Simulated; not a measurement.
Consider O vacancy in TiO2 (Pbca), charge state +2. These are PBE, PAW (plane waves to 420 eV) values and carry that method's errors.

Input file:

Input:
```yaml
crystal:
  lattice:
    - [10.33969324, 0.0, 0.0]
    - [0.0, 9.25793468, 0.0]
    - [0.0, 0.0, 11.0084607]
  atoms:
    - { symbol: Ti, position: [0.0603194, 0.3787304, 0.198258] }
    - { symbol: Ti, position: [0.0716615, 0.3710966, 0.7015121] }
    - { symbol: Ti, position: [0.5694639, 0.3706896, 0.1970334] }
    - { symbol: Ti, position: [0.5694696, 0.3714501, 0.7018509] }
    - { symbol: Ti, position: [0.4310118, 0.6258933, 0.2965687] }
    - { symbol: Ti, position: [0.42838, 0.6202784, 0.8048678] }
    - { symbol: Ti, position: [0.9317737, 0.6335072, 0.298551] }
    - { symbol: Ti, position: [0.9346463, 0.628798, 0.8000416] }
    - { symbol: Ti, position: [0.1831348, 0.6264023, 0.4513756] }
    - { symbol: Ti, position: [0.180395, 0.6312256, 0.9521206] }
    - { symbol: Ti, position: [0.6804266, 0.6260475, 0.4485668] }
    - { symbol: Ti, position: [0.6815499, 0.628927, 0.9530762] }
    - { symbol: Ti, position: [0.3176821, 0.3685244, 0.0453962] }
    - { symbol: Ti, position: [0.3210456, 0.3703395, 0.5488087] }
    - { symbol: Ti, position: [0.8174351, 0.3692605, 0.046132] }
    - { symbol: Ti, position: [0.8232316, 0.3789702, 0.5523011] }
    - { symbol: Ti, position: [0.3091029, 0.1445261, 0.2881461] }
    - { symbol: Ti, position: [0.3192545, 0.1262084, 0.7962537] }
    - { symbol: Ti, position: [0.8236506, 0.1262934, 0.2952415] }
    - { symbol: Ti, position: [0.8188877, 0.1320022, 0.7985846] }
    - { symbol: Ti, position: [0.1839408, 0.8694015, 0.201884] }
    - { symbol: Ti, position: [0.1798584, 0.8715813, 0.6999004] }
    - { symbol: Ti, position: [0.6797245, 0.8719167, 0.2011229] }
    - { symbol: Ti, position: [0.6924514, 0.8707158, 0.7021651] }
    - { symbol: Ti, position: [0.4321655, 0.8715179, 0.0486579] }
    - { symbol: Ti, position: [0.4445463, 0.8463187, 0.5643214] }
    - { symbol: Ti, position: [0.9309272, 0.8731172, 0.0481579] }
    - { symbol: Ti, position: [0.9323512, 0.8695643, 0.5452858] }
    - { symbol: Ti, position: [0.0690256, 0.1294744, 0.4530415] }
    - { symbol: Ti, position: [0.0692518, 0.1263098, 0.9506354] }
    - { symbol: Ti, position: [0.5848651, 0.1432355, 0.4479534] }
    - { symbol: Ti, position: [0.5676088, 0.1254503, 0.9486142] }
    - { symbol: O, position: [0.2277333, 0.2696337, 0.1891568] }
    - { symbol: O, position: [0.2323197, 0.2691476, 0.693894] }
    - { symbol: O, position: [0.7307743, 0.2683503, 0.1952733] }
    - { symbol: O, position: [0.7319254, 0.2702507, 0.6931765] }
    - { symbol: O, position: [0.2686908, 0.7275256, 0.3038181] }
    - { symbol: O, position: [0.2695692, 0.7293626, 0.8042112] }
    - { symbol: O, position: [0.767558, 0.7297326, 0.3043781] }
    - { symbol: O, position: [0.7688988, 0.7324474, 0.8051585] }
    - { symbol: O, position: [0.0189054, 0.7301092, 0.4436474] }
    - { symbol: O, position: [0.0189057, 0.729949, 0.9439865] }
    - { symbol: O, position: [0.5105859, 0.7342888, 0.43984] }
    - { symbol: O, position: [0.518121, 0.7278059, 0.945126] }
    - { symbol: O, position: [0.4801121, 0.2664563, 0.057938] }
    - { symbol: O, position: [0.4806016, 0.2689246, 0.5509662] }
    - { symbol: O, position: [0.9788276, 0.2699583, 0.0528703] }
    - { symbol: O, position: [0.9837213, 0.2712494, 0.5542962] }
    - { symbol: O, position: [0.4796174, 0.2144128, 0.3118152] }
    - { symbol: O, position: [0.4803579, 0.2302311, 0.805265] }
    - { symbol: O, position: [0.985107, 0.2285242, 0.3034147] }
    - { symbol: O, position: [0.9814531, 0.2303413, 0.8037696] }
    - { symbol: O, position: [0.0195626, 0.7704609, 0.1939667] }
    - { symbol: O, position: [0.0168194, 0.7698298, 0.6938288] }
    - { symbol: O, position: [0.5197376, 0.7673469, 0.1936267] }
    - { symbol: O, position: [0.5230813, 0.7641141, 0.6976919] }
    - { symbol: O, position: [0.2688723, 0.7697858, 0.0548953] }
    - { symbol: O, position: [0.2689622, 0.7681612, 0.5544573] }
    - { symbol: O, position: [0.7690421, 0.7691004, 0.0548365] }
    - { symbol: O, position: [0.7664135, 0.7725885, 0.5529234] }
    - { symbol: O, position: [0.2403686, 0.2230096, 0.441053] }
    - { symbol: O, position: [0.2315904, 0.2293825, 0.942773] }
    - { symbol: O, position: [0.7377842, 0.2316747, 0.4457139] }
    - { symbol: O, position: [0.7302914, 0.2296292, 0.9431703] }
    - { symbol: O, position: [0.4076137, 0.0075865, 0.9240688] }
    - { symbol: O, position: [0.9107239, 0.0089837, 0.4226922] }
    - { symbol: O, position: [0.9078594, 0.0087005, 0.9237986] }
    - { symbol: O, position: [0.0933682, 0.9914154, 0.0747061] }
    - { symbol: O, position: [0.0903427, 0.9904866, 0.5751472] }
    - { symbol: O, position: [0.5930459, 0.9888919, 0.0727134] }
    - { symbol: O, position: [0.5776982, 0.9866056, 0.5594213] }
    - { symbol: O, position: [0.3430448, 0.9884011, 0.1738251] }
    - { symbol: O, position: [0.3400634, 0.988424, 0.670012] }
    - { symbol: O, position: [0.8437267, 0.9899187, 0.1733678] }
    - { symbol: O, position: [0.8398725, 0.9924587, 0.6725391] }
    - { symbol: O, position: [0.1626872, 0.0021583, 0.3289256] }
    - { symbol: O, position: [0.1580678, 0.0085163, 0.8237023] }
    - { symbol: O, position: [0.6603301, 0.0085879, 0.316293] }
    - { symbol: O, position: [0.6560252, 0.0110354, 0.820458] }
    - { symbol: O, position: [0.1575257, 0.4907664, 0.0735045] }
    - { symbol: O, position: [0.1583229, 0.4886353, 0.5738448] }
    - { symbol: O, position: [0.6553658, 0.4890629, 0.0762062] }
    - { symbol: O, position: [0.6582993, 0.4924899, 0.5744969] }
    - { symbol: O, position: [0.3414027, 0.5070773, 0.4243975] }
    - { symbol: O, position: [0.3416628, 0.5067865, 0.9242741] }
    - { symbol: O, position: [0.8423306, 0.5119481, 0.4256584] }
    - { symbol: O, position: [0.8407785, 0.5099824, 0.9251977] }
    - { symbol: O, position: [0.0903809, 0.5096803, 0.3237063] }
    - { symbol: O, position: [0.0926553, 0.5099154, 0.8244481] }
    - { symbol: O, position: [0.5907929, 0.5049968, 0.3252123] }
    - { symbol: O, position: [0.5929804, 0.5072021, 0.8259001] }
    - { symbol: O, position: [0.4063597, 0.4866981, 0.1752628] }
    - { symbol: O, position: [0.4081076, 0.4902713, 0.6748025] }
    - { symbol: O, position: [0.9057583, 0.4916401, 0.1747151] }
    - { symbol: O, position: [0.9087893, 0.4918007, 0.6757538] }
  symmetry: { detect: false }
basis:
  ecutwfc: 420
  ecutrho_ratio: 4
  xc_grid: 2
kpoints:
  mp_grid: { grid: [1, 1, 1] }
hamiltonian:
  xc: pbe
  dispersion: none
  pseudopotentials: { kind: paw }
total_charge: 2
scf:
  occupations: { method: fermi_dirac, width: 0.01 }
  n_extra_bands: 27
  lower_state_search: "off"
relax:
  f_tol: 0.025
  max_steps: 70
  adjacent_minimum: "off"
  escape_saddle: false
output:
  forces: true
```

Output (shortened: later set-up and iteration lines, positions, band rows cut):

```
Relaxation: its limit of steps is 70 (relax.max_steps)
WARN dft: RAYON_NUM_THREADS=4 ignored (pool sized by the plan → 4); use --threads N
Pseudopotentials: kind: paw
Pseudopotential: Ti, paw, valence charge 12
Pseudopotential: O, paw, valence charge 6
Functional definition: PBE
Crystal: 95 atoms, lattice volume = 1053.776 Å³
Basis set: ecut = 420 eV, 20577 PW (Γ), exchange–correlation on 144×128×150 points (8 copies of the dense FFT grid, shifted against one another)
Bands: 407, of which v1, the nominal top of the filled ones, is band 380 counted from 1 (379 counted from 0)
Symmetry: 1 space group operations
k-points: 1
Initial density: superposition of atomic densities (neutral atoms scaled as one to the charged cell's electrons …
Initial wavefunctions: pseudopotential atomic-orbital guess
Eigensolver: davidson (1 slots, one band per worker (no LLC map))
Functional: x = pbe(κ = 0.804, μ = 0.2195149727645171), c = pbe(β = 0.06672455060314922)
SCF iter   1: F=—  HF=-115889.376035 eV  |F-HF|=—  |Δ(HF+E_count)|=         —  Δρ=6.39e-3  dr2=3.98e-1  ethr=1.77e-3  ⟨swp⟩=5.0  Hψ=1607  notcnv=0
all-band conjugate gradients solve this SCF's bands
preconditioner: auto → Resta (q_TF=auto, 2.584 Å⁻¹)
SCF iter   2: F=—  HF=-115889.308287 eV  |F-HF|=—  |Δ(HF+E_count)|=   6.77e-2  Δρ=3.12e-3  dr2=8.00e-2  ethr=5.24e-5  ⟨swp⟩=2.0  Hψ=696  notcnv=0  defer=23
SCF iter   3: F=—  HF=-115889.306394 eV  |F-HF|=—  |Δ(HF+E_count)|=   1.89e-3  Δρ=1.46e-3  dr2=2.86e-2  ethr=1.05e-5  ⟨swp⟩=3.0  Hψ=636  notcnv=0  defer=23
SCF iter   4: F=—  HF=-115889.307051 eV  |F-HF|=—  |Δ(HF+E_count)|=   6.57e-4  Δρ=5.24e-4  dr2=5.38e-3  ethr=3.77e-6  ⟨swp⟩=3.0  Hψ=578  notcnv=0  defer=23
SCF iter   5: F=—  HF=-115889.309749 eV  |F-HF|=—  |Δ(HF+E_count)|=   2.70e-3  Δρ=3.72e-4  dr2=1.68e-3  ethr=7.08e-7  ⟨swp⟩=2.0  Hψ=600  notcnv=0  defer=23
SCF iter   6: F=—  HF=-115889.309901 eV  |F-HF|=—  |Δ(HF+E_count)|=   1.53e-4  Δρ=1.57e-4  dr2=4.47e-4  ethr=2.21e-7  ⟨swp⟩=2.0  Hψ=732  notcnv=0  defer=23
SCF iter   7: F=—  HF=-115889.310123 eV  |F-HF|=—  |Δ(HF+E_count)|=   2.21e-4  Δρ=9.99e-5  dr2=1.30e-4  ethr=5.89e-8  ⟨swp⟩=2.0  Hψ=635  notcnv=0  defer=23
SCF iter   8: F=—  HF=-115889.310145 eV  |F-HF|=—  |Δ(HF+E_count)|=   2.29e-5  Δρ=4.26e-5  dr2=2.72e-5  ethr=1.71e-8  ⟨swp⟩=2.0  Hψ=742  notcnv=0  defer=23
SCF iter   9: F=-115889.310158 eV  HF=-115889.310158 eV  |F-HF|=2.17e-7  |Δ(HF+E_count)|=   1.23e-5  Δρ=2.36e-5  dr2=8.43e-6  ethr=2.06e-9  ⟨swp⟩=4.0  Hψ=1242  notcnv=0
SCF 1 converged in 9 iterations: F = -115889.310158 eV  dr2 = 8.43e-6
relax step   1: F+E_penalty+E_count = -115889.31015755 eV  Δ(F+E_penalty+E_count) = +0.000e0 eV  max|allowed force component| = 1.541e0 eV/Å  Δτ_max = 0.0000 Å  (9 SCF iters, dr2 threshold 1.56e-5 eV, accepted)
density extrapolation: transplant  |δρ|_rms = 4.820e-2 e/Å³  SAD shift = 5.149e-2 e/Å³
SCF 2 converged in 6 iterations: F = -115889.590695 eV  dr2 = 4.37e-5
relax step   2: F+E_penalty+E_count = -115889.59069456 eV  Δ(F+E_penalty+E_count) = -2.805e-1 eV  max|allowed force component| = 6.440e-1 eV/Å  Δτ_max = 0.0552 Å  (6 SCF iters, dr2 threshold 1.00e-4 eV, accepted)
density extrapolation: transplant  |δρ|_rms = 4.826e-2 e/Å³  SAD shift = 1.424e-1 e/Å³
SCF 3 converged in 9 iterations: F = -115889.760407 eV  dr2 = 4.66e-6
relax step   3: F+E_penalty+E_count = -115889.76040695 eV  Δ(F+E_penalty+E_count) = -1.697e-1 eV  max|allowed force component| = 2.819e-1 eV/Å  Δτ_max = 0.1994 Å  (9 SCF iters, dr2 threshold 2.59e-5 eV, accepted)
density extrapolation: transplant  |δρ|_rms = 4.863e-2 e/Å³  SAD shift = 4.876e-2 e/Å³
SCF 4 converged in 7 iterations: F = -115889.797629 eV  dr2 = 5.92e-6
relax step   4: F+E_penalty+E_count = -115889.79762935 eV  Δ(F+E_penalty+E_count) = -3.722e-2 eV  max|allowed force component| = 6.860e-2 eV/Å  Δτ_max = 0.0348 Å  (7 SCF iters, dr2 threshold 1.39e-5 eV, accepted)
density extrapolation: transplant  |δρ|_rms = 4.853e-2 e/Å³  SAD shift = 4.660e-2 e/Å³
SCF 5 converged in 11 iterations: F = -115889.795823 eV  dr2 = 9.77e-8
relax step   5: F+E_penalty+E_count = -115889.79582281 eV  Δ(F+E_penalty+E_count) = +1.807e-3 eV  max|allowed force component| = 8.145e-2 eV/Å  Δτ_max = 0.1285 Å  (11 SCF iters, rejected (line search))
density extrapolation: transplant  |δρ|_rms = 4.858e-2 e/Å³  SAD shift = 2.867e-2 e/Å³
SCF 6 converged in 10 iterations: F = -115889.800832 eV  dr2 = 8.21e-8
relax step   6: F+E_penalty+E_count = -115889.80083175 eV  Δ(F+E_penalty+E_count) = -3.202e-3 eV  max|allowed force component| = 4.066e-2 eV/Å  Δτ_max = 0.0468 Å  (10 SCF iters, accepted)
density extrapolation: transplant  |δρ|_rms = 4.855e-2 e/Å³  SAD shift = 6.114e-3 e/Å³
SCF 7 converged in 8 iterations: F = -115889.801338 eV  dr2 = 6.75e-8
relax step   7: F+E_penalty+E_count = -115889.80133781 eV  Δ(F+E_penalty+E_count) = -5.061e-4 eV  max|allowed force component| = 7.007e-3 eV/Å  Δτ_max = 0.0167 Å  (8 SCF iters, accepted)
SCF converged after 8 iterations
Free energy (F): -115889.801338 eV
Harris-Foulkes:  -115889.801338 eV  (|F-HF|=1.49e-8)
Internal energy: -115889.801338 eV  (E = F + TS)
E sigma→0 (E₀):  -115889.801338 eV
Fermi energy:    9.076769 eV
--- Per-component energies (eV) ---
  E_band       = -6931.128841
  E_kinetic    = 19716.541334
  E_local      = -53339.771637  (includes V_loc(G=0)·N_el)
  E_nonlocal   = 3095.651740
  E_hartree    = 20510.881818
  E_xc         = -7782.425810
  E_vxc        = -9853.255645  (∫ρ·V_xc dr)
  E_paw        = -43389.111614  (= ΣΔE_a)
  E_vpaw       = -7572.215394  (= ΣTr[D̂ρ^β])
  E_aug_tail   = 0.157868  (compensation charges beyond the density's cutoff)
  E_ewald      = -54701.725037
  E_smearing   = -0.000000  (= −TS)
  E_closure    = 0.000000  (closes the sum)
  E_deformation_potential = 35.625586  (in the stress; not in F)
  Σ components = -115889.801338   (vs F -115889.801338, Δ=0.00e0)
  [band-id]    e_kinetic+e_local+e_nonlocal+2·e_hartree+e_vxc+e_vpaw+e_augmentation_tail = -6931.128096   (vs E_band -6931.128841, Δ=7.45e-4)
--- Forces (eV/Å), atoms counted from 1 ---
  atom   1  Ti     0.00080664    -0.00095660    -0.00246787
  atom   2  Ti    -0.00027944     0.00022281     0.00291010
  atom   3  Ti    -0.00036069    -0.00128333     0.00377081
  atom   4  Ti    -0.00001457    -0.00149174    -0.00314886
  atom   5  Ti    -0.00124984     0.00042857     0.00287657
  atom   6  Ti    -0.00432144    -0.00055260    -0.00054573
  atom   7  Ti    -0.00223277     0.00084240    -0.00144530
  atom   8  Ti    -0.00075571     0.00151879     0.00013750
  atom   9  Ti     0.00406417     0.00217463     0.00046792
  atom  10  Ti    -0.00104477     0.00016249    -0.00137397
  atom  11  Ti    -0.00209862     0.00009100    -0.00186199
  atom  12  Ti     0.00165170     0.00009859    -0.00155765
  atom  13  Ti    -0.00183073    -0.00157834     0.00209212
  atom  14  Ti     0.00332022     0.00086787    -0.00085790
  atom  15  Ti     0.00157414    -0.00132221    -0.00001073
  atom  16  Ti    -0.00147709     0.00334435     0.00264310
  atom  17  Ti    -0.00082736     0.00159119     0.00166908
  atom  18  Ti    -0.00104934    -0.00064436    -0.00280867
  atom  19  Ti     0.00221236     0.00060879    -0.00031555
  atom  20  Ti    -0.00034954     0.00291318     0.00100244
  atom  21  Ti    -0.00102566    -0.00045392     0.00109919
  atom  22  Ti    -0.00036156     0.00035240    -0.00086846
  atom  23  Ti    -0.00107871    -0.00033897     0.00013428
  atom  24  Ti     0.00348340    -0.00014788     0.00184281
  atom  25  Ti    -0.00042935    -0.00192178     0.00034819
  atom  26  Ti    -0.00232902     0.00359191    -0.00601413
  atom  27  Ti    -0.00018315     0.00062038     0.00101394
  atom  28  Ti     0.00221916    -0.00032033    -0.00157803
  atom  29  Ti    -0.00155879    -0.00147814    -0.00015279
  atom  30  Ti    -0.00038195    -0.00043117     0.00039353
  atom  31  Ti    -0.00089447     0.00134169     0.00301179
  atom  32  Ti     0.00338376    -0.00004988    -0.00084130
  atom  33  O     -0.00064289     0.00024466    -0.00259924
  atom  34  O      0.00131162     0.00076884    -0.00209038
  atom  35  O     -0.00281108    -0.00077794     0.00028300
  atom  36  O      0.00088900    -0.00108509    -0.00122903
  atom  37  O      0.00073725     0.00107345    -0.00056058
  atom  38  O      0.00367878     0.00060803    -0.00076916
  atom  39  O     -0.00149702     0.00156587     0.00136239
  atom  40  O     -0.00063020     0.00183585    -0.00113740
  atom  41  O      0.00024633     0.00035067    -0.00120627
  atom  42  O     -0.00149570     0.00153343     0.00026775
  atom  43  O      0.00389909    -0.00256524    -0.00055733
  atom  44  O     -0.00269839     0.00094433     0.00151787
  atom  45  O      0.00043780     0.00022093     0.00099716
  atom  46  O     -0.00128534     0.00325719     0.00267338
  atom  47  O      0.00172356    -0.00140655    -0.00090739
  atom  48  O     -0.00187825    -0.00019120    -0.00154609
  atom  49  O      0.00125544    -0.00147640    -0.00675157
  atom  50  O      0.00111436    -0.00147790    -0.00073234
  atom  51  O      0.00212067     0.00075213     0.00053764
  atom  52  O      0.00121968     0.00141339    -0.00131865
  atom  53  O     -0.00113612    -0.00199766     0.00150407
  atom  54  O     -0.00150962    -0.00137297     0.00114433
  atom  55  O      0.00018068     0.00459753     0.00178386
  atom  56  O      0.00015495    -0.00171047     0.00078139
  atom  57  O      0.00057930     0.00189776     0.00167672
  atom  58  O      0.00060511    -0.00379963    -0.00081419
  atom  59  O      0.00077755     0.00001835    -0.00105582
  atom  60  O     -0.00423831    -0.00128234    -0.00106273
  atom  61  O     -0.00010080    -0.00055749     0.00289519
  atom  62  O     -0.00040491    -0.00059520     0.00202163
  atom  63  O      0.00604483     0.00259005     0.00012622
  atom  64  O     -0.00006385     0.00071656    -0.00045272
  atom  65  O      0.00161880     0.00005257    -0.00149045
  atom  66  O     -0.00085197    -0.00076074     0.00248279
  atom  67  O      0.00031024    -0.00160237     0.00205652
  atom  68  O      0.00260413     0.00214453    -0.00002076
  atom  69  O     -0.00181732     0.00135114    -0.00270841
  atom  70  O     -0.00240124    -0.00004240     0.00103743
  atom  71  O     -0.00076664    -0.00700687     0.00160043
  atom  72  O     -0.00260275    -0.00141175    -0.00067843
  atom  73  O     -0.00040354     0.00347821     0.00350797
  atom  74  O     -0.00099221    -0.00103307    -0.00127061
  atom  75  O      0.00003056     0.00284692    -0.00016022
  atom  76  O      0.00443233    -0.00141451    -0.00170590
  atom  77  O      0.00084512    -0.00058701     0.00260511
  atom  78  O     -0.00113062    -0.00097550    -0.00248320
  atom  79  O     -0.00051619     0.00018601    -0.00265122
  atom  80  O     -0.00002819     0.00020732    -0.00100701
  atom  81  O      0.00193249    -0.00015498     0.00002565
  atom  82  O     -0.00109771    -0.00041064     0.00028318
  atom  83  O      0.00143601    -0.00079074    -0.00155920
  atom  84  O     -0.00098273     0.00058313     0.00113024
  atom  85  O      0.00078507    -0.00103677     0.00125235
  atom  86  O     -0.00123336    -0.00451496     0.00214838
  atom  87  O     -0.00180377     0.00027707     0.00195334
  atom  88  O      0.00138903    -0.00007935    -0.00001707
  atom  89  O     -0.00029600     0.00035509    -0.00047331
  atom  90  O      0.00002839    -0.00107773     0.00043028
  atom  91  O      0.00000218    -0.00099458     0.00175788
  atom  92  O      0.00061700    -0.00093979     0.00085828
  atom  93  O     -0.00096413     0.00110251     0.00008449
  atom  94  O      0.00055495     0.00101072     0.00029338
  atom  95  O     -0.00183186    -0.00061276    -0.00165629
  max |Σ_I F_I| component: 4.14e-5 eV/Å
--- Band table ---
  band table: none
--- Relaxed structure (7 steps of the walk, 6 accepted, 0 SCFs on fresh bases) ---
  F+E_penalty+E_count = -115889.80133781 eV   max|allowed force component| = 7.007e-3 eV/Å
```
